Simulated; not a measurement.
Checking a run of the unnamed code on Li2In2GeSe6 (Cc, 22 atoms in the cell). The aim is a self-consistent single point with DFT, r2SCAN, plane waves, default PAW files made with PBE.

Input:

Unnamed-code input:
```yaml
# Li2In2GeSe6
crystal:
  lattice:
    - [6.42173200, -3.76175000, 0.00000000]
    - [6.42173200, 3.76175000, 0.00000000]
    - [-4.33797400, 0.00000000, 12.03205100]
  atoms:
    - { symbol: Li, position: [0.98470000, 0.59670000, 0.34350000] }
    - { symbol: Li, position: [0.59670000, 0.98470000, 0.84350000] }
    - { symbol: Li, position: [0.39900000, 0.59700000, 0.99490000] }
    - { symbol: Li, position: [0.59700000, 0.39900000, 0.49490000] }
    - { symbol: In, position: [0.07068000, 0.88754000, 0.68822000] }
    - { symbol: In, position: [0.88754000, 0.07068000, 0.18822000] }
    - { symbol: In, position: [0.08475000, 0.22697000, 0.99203000] }
    - { symbol: In, position: [0.22697000, 0.08475000, 0.49203000] }
    - { symbol: Ge, position: [0.99360000, 0.45816000, 0.74773000] }
    - { symbol: Ge, position: [0.45816000, 0.99360000, 0.24773000] }
    - { symbol: Se, position: [0.22919000, 0.74071000, 0.50721000] }
    - { symbol: Se, position: [0.74071000, 0.22919000, 0.00721000] }
    - { symbol: Se, position: [0.87797000, 0.32863000, 0.37846000] }
    - { symbol: Se, position: [0.32863000, 0.87797000, 0.87846000] }
    - { symbol: Se, position: [0.78456000, 0.28066000, 0.69594000] }
    - { symbol: Se, position: [0.28066000, 0.78456000, 0.19594000] }
    - { symbol: Se, position: [0.32127000, 0.27563000, 0.69402000] }
    - { symbol: Se, position: [0.27563000, 0.32127000, 0.19402000] }
    - { symbol: Se, position: [0.78796000, 0.75866000, 0.66544000] }
    - { symbol: Se, position: [0.75866000, 0.78796000, 0.16544000] }
    - { symbol: Se, position: [0.03772000, 0.56566000, 0.94130000] }
    - { symbol: Se, position: [0.56566000, 0.03772000, 0.44130000] }
basis:
  ecutwfc: 250.0
kpoints:
  mp_grid: { grid: [2, 2, 1] }
hamiltonian:
  xc: r2scan
  pseudopotentials: { kind: paw }
scf:
  occupations: { method: fermi_dirac, width: 0.136 }
output:
  forces: true
  eigenvalues: true
  stress: true
```

The program printed (abridged):

```
WARN basis.ecutwfc = 250 eV is below the records' recommended cutoff, and the density's cutoff is lower with it unless basis.ecutrho_ratio is high enough to …
   [... lines left out ...]
Basis set: ecut = 250 eV, 5241 PW (Γ), exchange–correlation on 160×160×288 points (64 copies of the dense FFT grid, shifted against one another)
Bands: 174, of which v1, the nominal top of the filled ones, is band 142 counted from 1 (141 counted from 0)
Symmetry: 2 space group operations
Space group: Cc (ITA 9), of the structure as read, at distance tolerance 8.3e-5 Å
k-points: 3 of 4
PAW frozen core: In, regenerated for the run's functional
PAW frozen core: Ge, regenerated for the run's functional
PAW frozen core: Se, regenerated for the run's functional
Initial density: superposition of atomic densities (neutral atoms: chi_scale 0, normalization atom), corrected by the library's trained network
Initial wavefunctions: pseudopotential atomic-orbital guess
Eigensolver: davidson
Functional: x = r2scan, c = r2scan; τ floored in thin density (d = 2e-4 eV/Å³)
SCF iter   1: F=—  HF=-97617.589730 eV  |F-HF|=—  |Δ(HF+E_count)|=         —  Δρ=7.25e-3  dr2=2.45e-1  dr2_τ=1.67e-1  ethr=1.77e-3  ⟨swp⟩=5.7  Hψ=1777  notcnv=0  defer=7
all-band conjugate gradients solve this SCF's bands
preconditioner: auto → Resta (q_TF=auto, 2.421 Å⁻¹)
   [... lines left out ...]
SCF iter   6: F=—  HF=-97617.116743 eV  |F-HF|=—  |Δ(HF+E_count)|=   2.66e-4  Δρ=2.89e-5  dr2=8.34e-6  dr2_τ=3.71e-7  ethr=2.14e-8  ⟨swp⟩=3.0  Hψ=962  notcnv=0  defer=52
SCF iter   7: F=—  HF=-97617.116743 eV  |F-HF|=—  |Δ(HF+E_count)|=   1.21e-7  Δρ=8.52e-6  dr2=6.02e-7  dr2_τ=1.06e-8  ethr=2.94e-9  ⟨swp⟩=3.0  Hψ=989  notcnv=0  defer=52
SCF iter   8: F=-97617.116743 eV  HF=-97617.116743 eV  |F-HF|=2.23e-9  |Δ(HF+E_count)|=   2.39e-7  Δρ=1.90e-6  dr2=3.44e-8  dr2_τ=9.09e-10  ethr=3.52e-11  ⟨swp⟩=10.0  Hψ=2243  notcnv=0
SCF 1 converged in 8 iterations: F = -97617.116743 eV  dr2 = 3.44e-8
Free energy (F): -97617.116743 eV
Internal energy: -97617.110906 eV  (E = F + TS)
E sigma→0 (E₀):  -97617.113825 eV
Entropy (-TS):   -0.005837 eV (-0.265 meV/atom)
Fermi energy:    5.880203 eV
--- Forces (eV/Å), atoms counted from 1 ---
  atom   1  Li     0.04629263    -0.01523072    -0.10606522
  atom   2  Li     0.04629263     0.01523072    -0.10606522
  atom   3  Li    -0.03929020     0.05775654     0.09479919
  atom   4  Li    -0.03929020    -0.05775654     0.09479919
  atom   5  In    -0.01988754     0.03674030    -0.03334734
  atom   6  In    -0.01988754    -0.03674030    -0.03334734
  atom   7  In     0.02540045     0.00374606     0.03170849
   [... lines left out ...]
  atom  22  Se     0.01358095     0.08337521    -0.05675588
--- Stress (GPa, compression-positive) ---
        0.144958       0.000000      -0.093827
        0.000000       0.040230       0.000000
       -0.093826       0.000000      -0.083904
  P = ⅓ Tr σ = 0.0338 GPa (0.338 kbar)
  The stress holds the Pulay correction. Without it, at fixed plane waves, as pw.x and ABINIT print it: P = -24.8924 GPa
```

### Question
Can these results be used? Check the input.

### Answer
The run is not sound. The fault is a basis or grid far too coarse for these potentials. The error of an incomplete plane-wave basis or grid does not cancel at such settings. To fix it, restore the cutoff that the potentials need and check convergence. The run converged in 8 iterations without an error; against the sound input the free energy goes up by 552 meV/atom, the pressure moves little (-0.03 to 0.03 GPa), the largest force goes from 0.262 to 0.179 eV/Å and the gap on the mesh hardly changes (1.590 to 1.582 eV). At a fixed set of plane waves, without the program's Pulay estimate, the pressure is -24.89 GPa against -0.04 GPa.

An input that runs soundly differs in these lines (not the only fix; some lines may just follow from the change or write a value another way):
```diff
-basis:
-  ecutwfc: 250.0
```

With that input, the run converged in 8 iterations: free energy E − TS (on the zero of these files) -97629.2706 eV; gap on the k-point mesh 1.59 eV; pressure -0.03 GPa; largest force (vector length) 0.262 eV/Å (DFT, r2SCAN, plane waves, default PAW files made with PBE).

On the sound input: the starting cell comes from a database of published, mostly measured structures (it also holds non-ambient and calculated ones), without a prior relaxation at this level. Its lattice was rescaled by a random factor within 2.5 % of one. The unnamed code's pressure includes its estimate of the finite-basis (Pulay) stress.
